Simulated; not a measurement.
Take BaTiO$_{3}$ (space group P4mm, No. 99; a = 3.973 Å, c = 4.112 Å) as the base. Axes: x, y, z lie along a, b, c of the conventional cell.

The values are results of r2SCAN (plane waves to 500 eV, PAW, spin-orbit coupling left out), earlier PAW set, not measurements.

For the base:

| Item | Result |
|---|---|
| Pressure | 0.00 GPa |

It is then changed as follows: biaxial strain −4.36 %, plane normal [001], relaxed out of plane (Cartesian); in-plane vectors clamped, the third vector and the atoms free.

Problem. What happens to the energy relative to the base?

Solution. The energy increases by 41 meV/atom.

Problem. Estimate the effect on the pressure.

Solution. The pressure (mean of the normal stresses, compression positive) goes from zero to 5.98 GPa.

Problem. Predict the new ratio −ε⊥/ε∥.

Solution. The ratio −ε⊥/ε∥ is 2.75.

No phonon test of stability was made. The final runs are not spin-polarised.

The program is a quantum-chemistry and plane-wave code.
